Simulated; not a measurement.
The structure below was relaxed with PBEsol, without spin-orbit coupling.

```
CELL_PARAMETERS angstrom
      0.00000     3.07977     3.07977
      3.07977     0.00000     3.07977
      3.07977     3.07977     0.00000
ATOMIC_POSITIONS crystal
  Te 0.00000 0.00000 0.00000
  In 0.50000 0.50000 0.50000
```

Q: Find the space group and the Wyckoff positions.

A: Space group Fm-3m (No. 225); a = b = c = 6.160 Å, α = β = γ = 90.00°

```
atom  site  symmetry       x       y       z
----  ----  --------  ------  ------  ------
Te      4a      m-3m  0.0000  0.0000  0.0000
In      4b      m-3m  0.5000  0.5000  0.5000
```

Swap products start from the parent's structure and symmetry; they can be hypothetical, and stability was not tested. Run without spin polarisation: InTe (odd electron count).
